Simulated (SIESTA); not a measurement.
SIESTA run on V2GeC (P6_3/mmc, 8 atoms in the cell): self-consistent single point.

Level of theory: LDA PW92, numerical atomic orbitals TZP, PseudoDojo LDA standard norm-conserving potentials (rewritten from UPF to PSML) in SIESTA.

The change in words: lattice scaled by 0.98. Reference geometry:
```
CELL_PARAMETERS angstrom
      3.00529     0.00000     0.00000
     -1.50265     2.60266     0.00000
      0.00000     0.00000    12.02357
ATOMIC_POSITIONS crystal
  V  0.66667 0.33333 0.58915
  V  0.33333 0.66667 0.41085
  V  0.33333 0.66667 0.08915
  V  0.66667 0.33333 0.91085
  Ge 0.66667 0.33333 0.25000
  Ge 0.33333 0.66667 0.75000
  C  0.00000 0.00000 0.50000
  C  0.00000 0.00000 0.00000
```

Reference input (self-consistent single point, DFT, LDA PW92, numerical atomic orbitals TZP, PseudoDojo LDA standard norm-conserving potentials (rewritten from UPF to PSML)): XC.functional = LDA; XC.authors = PW92; potentials = PseudoDojo LDA standard; PAO.BasisSize = TZP; PAO.EnergyShift = 0.01 Ry; MeshCutoff = 300 Ry; kgrid.MonkhorstPack = 9 9 2; OccupationFunction = FD; ElectronicTemperature = 50 meV; MaxSCFIterations = 150; SCF.Mixer.Method = Broyden; SCF.Mixer.Weight = 0.25. This run's input differs from it in these lines:

```diff
@@ -13,5 +13,5 @@
 %block LatticeVectors
-     3.005290000    0.000000000    0.000000000
-    -1.502645000    2.602657000    0.000000000
-     0.000000000    0.000000000   12.023570000
+     2.945184000    0.000000000    0.000000000
+    -1.472592000    2.550604000    0.000000000
+     0.000000000    0.000000000   11.783099000
 %endblock LatticeVectors
@@ -19,9 +19,9 @@
 %block AtomicCoordinatesAndAtomicSpecies
-     2.839590352    1.639434669   13.386226995  1
-    -0.000002840    3.278874257    9.335027346  1
-    -0.000002840    3.278874257    2.025599824  1
-     2.839590352    1.639434669   20.695654516  1
-     2.839590352    1.639434669    5.680313585  2
-    -0.000002840    3.278874257   17.040940755  2
-     0.000000000    0.000000000   11.360627170  3
+     2.782798356    1.606646064   13.118502900  1
+    -0.000002783    3.213296948    9.148327109  1
+    -0.000002783    3.213296948    1.985087895  1
+     2.782798356    1.606646064   20.281742114  1
+     2.782798356    1.606646064    5.566707502  2
+    -0.000002783    3.213296948   16.700122507  2
+     0.000000000    0.000000000   11.133415005  3
      0.000000000    0.000000000    0.000000000  3
```

Log, with long lists cut:

```
        iscf     Eharris(eV)        E_KS(eV)     FreeEng(eV)     dDmax    Ef(eV) dHmax(eV)
   scf:    1   -13084.257116   -13188.692726   -13188.722493  1.554934 -4.337635 12.887342
   scf:    2   -13219.741689   -13213.278431   -13213.318201  0.310210 -5.338200  2.195391
   scf:    3   -13213.622116   -13213.467089   -13213.508360  0.045480 -5.468016  1.691251
   scf:    4   -13213.616886   -13213.550454   -13213.591817  0.030567 -5.525638  0.646609
   scf:    5   -13213.584559   -13213.571717   -13213.613958  0.025613 -5.594459  0.101852
   [... 141 lines left out ...]
   scf:  147   -13213.571951   -13213.571951   -13213.614440  0.000036 -5.591211  0.002913
   scf:  148   -13213.571950   -13213.571951   -13213.614440  0.000058 -5.591211  0.003762
   scf:  149   -13213.571951   -13213.571951   -13213.614440  0.000037 -5.591211  0.003403
   scf:  150   -13213.571950   -13213.571951   -13213.614440  0.000062 -5.591211  0.003489
SCF_NOT_CONV: SCF did not converge in maximum number of steps (required).
SCF_NOT_CONV: SCF did not converge in maximum number of steps (required).
Geom step, scf iteration, dDmax, dHmax:    0   150      0.000062     0.000256
Geom step, scf iteration, dDmax, dHmax:    0   150      0.000062     0.000256

ABNORMAL_TERMINATION
ABNORMAL_TERMINATION
Stopping Program from Node:    0
Stopping Program from Node:    0
```

The run ended unconverged after 150 iterations. 

The starting cell comes from a database of computed structures (which also holds hypothetical and non-ambient phases and stackings), without a prior relaxation at this level. For this run, on top of that: lattice scaled by 0.98. Values carry the incompleteness of an atom-centred basis.

Cost on one core of a shared machine: roughly 20 min.
